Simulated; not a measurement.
# A short convergence ladder for Ni3Al (Pm-3m, 4 atoms in the cell)

```
CELL_PARAMETERS angstrom
      3.58785     0.00000     0.00000
      0.00000     3.58785     0.00000
      0.00000     0.00000     3.58785
ATOMIC_POSITIONS crystal
  Al 0.00000 0.00000 0.00000
  Ni 0.00000 0.50000 0.50000
  Ni 0.50000 0.00000 0.50000
  Ni 0.50000 0.50000 0.00000
```
Moments meant for the start (each program seeds them in its own way; μB, in the order of the atoms Al Ni Ni Ni): 0.0 0.5 0.5 0.5.

Base method: PBE (plane waves, PAW).

Base settings: basis.ecutwfc = 420 eV; kpoints.mp_grid.grid = 9 9 9; hamiltonian.xc = pbe; hamiltonian.pseudopotentials = {kind: paw} (the program's default PAW files); magnetization.spin_polarized = true; scf.occupations.method = gaussian; scf.occupations.width = 0.1 eV.

Core times come from one kind of shared machine, to one figure; runs under 30 s give none.

**The force threshold of a relaxation**

On Ni3Al (P4mm, 4 atoms in the cell): one atom moved by 0.15 angstrom.

In this ladder: relax = atoms.

The mesh stays at the base's, so the ladder's end is converged at best in this setting alone.

Only quantities that move along the ladder and can be compared are tabulated.

| relax.f_tol | largest force left (eV/Å) | relaxation steps | core time / last (rough) |
|---|---|---|---|
| 0.2 eV/Å | 0.0212 | 3 | 0.4 |
| 0.1 eV/Å | 0.0207 | 4 | 0.9 |
| 0.05 eV/Å | 0.0204 | 4 | 0.5 |
| 0.03 eV/Å | 0.0201 | 4 | 0.9 |
| 0.02 eV/Å | 0.0003 | 5 | 1 |
| 0.01 eV/Å | 0.0001 | 5 | 1 |
| 0.005 eV/Å | 0.0000 | 5 | 1 |
| 0.002 eV/Å | 0.0000 | 6 | 0.8 |
| 0.001 eV/Å | 0.0000 | 6 | 1 |

Coarsest relax.f_tol that holds the largest force left within 0.005 eV/Å of the last step, with all finer ones: 0.02 eV/Å; the step before is off by 0.020 eV/Å.

On the base run: the starting cell has typed, rounded lattice constants, without a prior relaxation at this level. Its lattice was rescaled by up to half a per cent. The magnetic order is the one reached from the typed start; others were not searched systematically. In the base run, with a pressure of about -3 GPa the cell is away from its equilibrium volume at this level.

Keys are those of the program.
